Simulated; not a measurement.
The reference is Cs in the bcc (W type) structure (space group Im-3m, No. 229; relaxed with 0.1 eV smearing).

```
Cs
1.0
   -3.00358     3.00358     3.00358
    3.00358    -3.00358     3.00358
    3.00358     3.00358    -3.00358
Cs
1
Direct
  0.00000   0.00000   0.00000
```

Computed with DFT with PBEsol, PAW potentials and a 420 eV plane-wave cutoff, no spin-orbit coupling.

Strains are applied to the cell and any free atomic positions relax.

One change was made to it. Results:

The energy grows by 2.7 meV/atom; the pressure rises from 0.00 GPa to 0.14 GPa.

**Question.** Name the change that was made.
A. isotropic strain +1.00 %
B. isotropic strain −2.00 %
C. isotropic strain +1.50 %
D. isotropic strain −1.00 %

**Answer.** B, isotropic strain −2.00 %. For comparison, the energy relative to the base in the other runs: isotropic strain −1.00 % gives +0.7 meV/atom; isotropic strain +1.00 % gives +0.6 meV/atom; isotropic strain +1.50 % gives +1.3 meV/atom.

Whether these cells are dynamically stable was not tested. The final runs are not spin-polarised.
